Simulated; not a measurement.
The parent structure is MoSe$_{2}$ in the 2H-MoS2 type structure (space group P6_3/mmc, No. 194; a = 3.228 Å, c = 12.347 Å; layered, stacked along the Cartesian z axis).

Perturbation: every lattice vector is stretched by 1.34 %, atoms relaxed at fixed cell.

Levels (PAW): PBEsol-D3(BJ) (420 eV, no spin-orbit coupling); r2SCAN (500 eV, no SOC); HSE06 (420 eV, no SOC).

At the geometry relaxed with PBEsol-D3(BJ), these levels gave the following band gaps, in shuffled order: (a) 1.13 eV, (b) 0.77 eV, (c) 0.62 eV.

Question: Match each gap to its level.

Answer: (a) HSE06; (b) r2SCAN; (c) PBEsol-D3(BJ).

Single points use the geometry relaxed with PBEsol-D3(BJ). The hybrid gap comes from the SCF mesh plus the semilocal run's edge points and a few special points and is an upper bound. The cells carry an imposed strain or load. Stability against distortions was not tested.
